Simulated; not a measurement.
The parent structure is Pt in the fcc (Cu type) structure (space group Fm-3m, No. 225; a = 3.9721 Å; relaxed with 0.1 eV smearing). Axes: x, y, z lie along the cube axes.

Method: PBE, PAW, cutoff 420 eV, no SOC.

Perturbation: tensor shear ε_xy = +1.71 % (engineering shear γ = 0.0342), atoms relaxed at fixed cell.

Task: Predict the stress tensor and what it implies for the stiffness.

Result: Stress of the strained cell less that of the base (GPa, compression positive):
```
    0.6    -2.5     0.0
   -2.5     0.6     0.0
    0.0     0.0    -0.3
```

Then −Δσ/γ with γ = 2ε = 0.0342 gives secant stiffness values (nonlinear terms included at this strain): C66 ≈ 74 GPa.

As a check, the harmonic strain energy −½ V₀ Δσ:ε is 4.2 meV/atom; the computed energy rise is 4.2 meV/atom.

Whether these cells are dynamically stable was not tested. All final runs are without spin polarisation.
